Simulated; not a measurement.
Level of theory: PBE (plane waves to 420 eV, PAW).

Planar average of the electrostatic potential across the slab, in eV from the Fermi level, for F on the unreconstructed (0001) surface of Nb2AlC (top plane Al), one in a 1x1 cell, started at the site 'hollow Al-Al-Al over C at depth 3.5 Å':

```tsv
z (Å)	V (eV)
5.28	4.14
5.57	4.14
5.87	4.13
6.16	4.12
6.45	4.11
6.75	4.07
7.04	4.01
7.33	3.88
7.63	3.61
7.92	3.11
8.21	2.15
8.51	0.39
8.80	-2.75
9.09	-5.44
9.39	-6.06
9.68	-5.88
9.97	-5.16
10.27	-3.08
10.56	-1.36
10.85	-3.10
11.15	-9.13
11.44	-16.53
11.73	-20.43
12.03	-18.44
12.32	-12.63
12.61	-9.29
12.91	-10.05
13.20	-9.75
13.49	-9.63
13.79	-14.18
14.08	-19.41
14.37	-19.80
14.67	-14.51
14.96	-6.89
15.25	-1.86
15.55	-1.06
15.84	-3.24
16.13	-5.03
16.43	-5.44
16.72	-5.33
17.01	-4.39
17.31	-1.98
17.60	-0.96
17.89	-3.67
18.19	-10.44
18.48	-17.55
18.77	-20.33
19.07	-17.22
19.36	-11.25
19.65	-8.91
19.95	-9.98
20.24	-9.41
20.53	-10.01
20.83	-15.20
21.12	-19.77
21.41	-19.02
21.71	-12.99
22.00	-5.46
22.29	-1.18
22.59	-1.17
22.88	-3.65
23.17	-5.28
23.47	-6.07
23.76	-6.41
24.05	-6.48
24.35	-6.94
24.64	-6.03
24.93	-2.87
25.23	1.93
25.52	4.06
25.81	4.53
26.11	4.69
26.40	4.74
26.69	4.76
26.99	4.77
27.28	4.77
27.57	4.77
27.87	4.77
28.16	4.77
28.45	4.77
28.75	4.77
29.04	4.77
```

Model: 10-atom slab, 13.9 Å thick at the start under the adsorbate, 10x10x1 mesh, Fermi-Dirac 0.1 eV, dipole correction, 4 atoms held, the rest relaxed; held to the start's symmetry, so lower structures may exist; no spin, no spin-orbit, no U, no dispersion correction.

### Question
The surface cell has an area of 8.42 Å². What dipole along the normal does the step between the two vacuum levels imply?

### Answer
the top vacuum level lies 0.63 eV above the bottom one; p = −ε₀ A ΔV/e gives -0.029 e·Å a cell.
